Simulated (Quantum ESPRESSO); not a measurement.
# Input and output of a self-consistent single point for NiH3 (P6_3/mmc, 8 atoms in the cell) (Quantum ESPRESSO)

Method: LDA (PZ), PSlibrary ultrasoft (LDA) pseudopotentials (plane waves; Quantum ESPRESSO 7.5).

The input file:

```fortran
&CONTROL
  calculation = 'scf'
  outdir = './tmp/'
  pseudo_dir = './'
  tprnfor = .true.
  tstress = .true.
/
&SYSTEM
  ibrav = 4
  celldm(1) = 9.6529288868
  celldm(3) = 0.458179249605
  nat = 8
  ntyp = 2
  ecutwfc = 55
  ecutrho = 330
  occupations = 'smearing'
  smearing = 'cold'
  degauss = 0.0036749
/
&ELECTRONS
  conv_thr = 1.0d-9
  mixing_beta = 0.7
/
ATOMIC_SPECIES
Ni    58.6934  Ni.pz-n-rrkjus_psl.1.0.0.UPF
H      1.0080  H.pz-rrkjus_psl.1.0.0.UPF
ATOMIC_POSITIONS {crystal}
Ni    0.6666666667    0.3333333333    0.2500000000
Ni    0.3333333333    0.6666666667    0.7500000000
H     0.4191100000    0.2095550000    0.7500000000
H     0.5808900000    0.7904450000    0.2500000000
H     0.2095550000    0.4191100000    0.2500000000
H     0.7904450000    0.5808900000    0.7500000000
H     0.7904450000    0.2095550000    0.7500000000
H     0.2095550000    0.7904450000    0.2500000000
K_POINTS {automatic}
5 5 9  0 0 0
```

Output, abridged:

```
     file Ni.pz-n-rrkjus_psl.1.0.0.UPF: wavefunction(s)  3D renormalized
     G-vector sticks info
     --------------------
     sticks:   dense  smooth     PW     G-vecs:    dense   smooth      PW
     Sum        2107    1417    433                36115    19653    3299

     bravais-lattice index     =            4
     lattice parameter (alat)  =       9.6529  a.u.
     unit-cell volume          =     356.8974 (a.u.)^3
     number of atoms/cell      =            8
     number of atomic types    =            2
     number of electrons       =        26.00
     number of Kohn-Sham states=           17
     kinetic-energy cutoff     =      55.0000  Ry
     charge density cutoff     =     330.0000  Ry
     scf convergence threshold =      1.0E-09
     mixing beta               =       0.7000
     number of iterations used =            8  plain     mixing
     Exchange-correlation= LDA
                           (   1   1   0   0   0   0   0)

     crystal axes: (cart. coord. in units of alat)
               a(1) = (   1.000000   0.000000   0.000000 )
               a(2) = (  -0.500000   0.866025   0.000000 )
               a(3) = (   0.000000   0.000000   0.458179 )

     reciprocal axes: (cart. coord. in units 2 pi/alat)
               b(1) = (  1.000000  0.577350 -0.000000 )
               b(2) = (  0.000000  1.154701  0.000000 )
               b(3) = (  0.000000 -0.000000  2.182552 )

     ./Ni.pz-n-rrkjus_psl.1.0.0.UPF
     Pseudo is Ultrasoft + core correction, Zval = 10.0
     Using radial grid of 1195 points,  6 beta functions with:
     Q(r) pseudized with 0 coefficients

     ./H.pz-rrkjus_psl.1.0.0.UPF
     Pseudo is Ultrasoft, Zval =  1.0
     Using radial grid of  929 points,  2 beta functions with:
     Q(r) pseudized with 0 coefficients

     atomic species   valence    mass     pseudopotential
     Ni               10.00    58.69340     Ni( 1.00)
     H                 1.00     1.00800     H ( 1.00)

     24 Sym. Ops., with inversion, found (12 have fractional translation)

   Cartesian axes

     site n.     atom                  positions (alat units)
         1        Ni     tau(   1) = (   0.5000000   0.2886751   0.1145448  )
         2        Ni     tau(   2) = (  -0.0000000   0.5773503   0.3436344  )
         3        H      tau(   3) = (   0.3143325   0.1814800   0.3436344  )
         4        H      tau(   4) = (   0.1856675   0.6845455   0.1145448  )
         5        H      tau(   5) = (   0.0000000   0.3629599   0.1145448  )
         6        H      tau(   6) = (   0.5000000   0.5030655   0.3436344  )
         7        H      tau(   7) = (   0.6856675   0.1814800   0.3436344  )
         8        H      tau(   8) = (  -0.1856675   0.6845455   0.1145448  )

     number of k points=    25  Marzari-Vanderbilt smearing, width (Ry)=  0.0037
                       cart. coord. in units 2pi/alat
        k(    1) = (   0.0000000   0.0000000   0.0000000), wk =   0.0088889
        k(    2) = (   0.0000000   0.0000000   0.2425058), wk =   0.0177778
        k(    3) = (   0.0000000   0.0000000   0.4850115), wk =   0.0177778
   [... 22 lines left out ...]

     Dense  grid:    36115 G-vectors     FFT dimensions: (  60,  60,  30)

     Smooth grid:    19653 G-vectors     FFT dimensions: (  45,  45,  24)

     Initial potential from superposition of free atoms

     starting charge      25.9995, renormalised to      26.0000

     Self-consistent Calculation

     iteration #  1     ecut=    55.00 Ry     beta= 0.70
     Davidson diagonalization with overlap
     ethr =  1.00E-02,  avg # of iterations =  4.0

     total energy              =    -206.97651197 Ry
     estimated scf accuracy    <       0.30474829 Ry

     iteration #  2     ecut=    55.00 Ry     beta= 0.70
     Davidson diagonalization with overlap
     ethr =  1.17E-03,  avg # of iterations =  3.5

     total energy              =    -206.82732986 Ry
     estimated scf accuracy    <       1.97303511 Ry

     iteration #  3     ecut=    55.00 Ry     beta= 0.70
     Davidson diagonalization with overlap
     ethr =  1.17E-03,  avg # of iterations =  2.7

     total energy              =    -207.11741781 Ry
     estimated scf accuracy    <       0.01164956 Ry

   [... 6 blocks of this kind left out ...]

     iteration # 10     ecut=    55.00 Ry     beta= 0.70
     Davidson diagonalization with overlap
     ethr =  4.31E-11,  avg # of iterations =  1.9

     total energy              =    -207.12066402 Ry
     estimated scf accuracy    <          3.1E-09 Ry

     iteration # 11     ecut=    55.00 Ry     beta= 0.70
     Davidson diagonalization with overlap
     ethr =  1.19E-11,  avg # of iterations =  2.3

     End of self-consistent calculation

          k = 0.0000 0.0000 0.0000 (  2507 PWs)   bands (ev):

    -6.0090  -2.3387  -0.0801  -0.0801   1.3741   1.5417   1.5417   2.6054
     2.6054   3.5229   3.5229   3.6461   3.6461   3.8071   5.2474   5.2474
     9.5747

          k = 0.0000 0.0000 0.2425 (  2483 PWs)   bands (ev):

    -5.6582  -1.9869  -0.0439  -0.0439   1.1268   1.1268   1.6146   2.6818
     2.6818   3.3094   3.3094   3.8999   4.3016   4.3016   5.5729   5.5729
     9.8533

   [... 23 blocks of this kind left out ...]

     the Fermi energy is     5.5133 ev

!    total energy              =    -207.12066402 Ry
     estimated scf accuracy    <          1.5E-11 Ry
     smearing contrib. (-TS)   =       0.00004463 Ry
     internal energy E=F+TS    =    -207.12070866 Ry

     The total energy is F=E-TS. E is the sum of the following terms:
     one-electron contribution =     -95.82362470 Ry
     hartree contribution      =      74.06676685 Ry
     xc contribution           =     -86.13523051 Ry
     ewald contribution        =     -99.22862030 Ry

     convergence has been achieved in  11 iterations

     Forces acting on atoms (cartesian axes, Ry/au):

     atom    1 type  1   force =     0.00000000    0.00000000    0.00000000
     atom    2 type  1   force =    -0.00000000   -0.00000000   -0.00000000
     atom    3 type  2   force =    -0.00564150   -0.00325712    0.00000000
     atom    4 type  2   force =     0.00564150    0.00325712    0.00000000
     atom    5 type  2   force =     0.00000000   -0.00651424   -0.00000000
     atom    6 type  2   force =    -0.00000000    0.00651424    0.00000000
     atom    7 type  2   force =     0.00564150   -0.00325712   -0.00000000
     atom    8 type  2   force =    -0.00564150    0.00325712    0.00000000

     Total force =     0.015957     Total SCF correction =     0.000001

          total   stress  (Ry/bohr**3)                   (kbar)     P=       -5.60
   0.00008307   0.00000000   0.00000000           12.22        0.00        0.00
   0.00000000   0.00008307   0.00000000            0.00       12.22        0.00
  -0.00000000   0.00000000  -0.00028041           -0.00        0.00      -41.25

   JOB DONE.
```

The run converged in 11 iterations.

The starting cell comes from a database of computed structures (which also holds hypothetical and non-ambient phases and stackings), without a prior relaxation at this level. Spin polarisation is off.
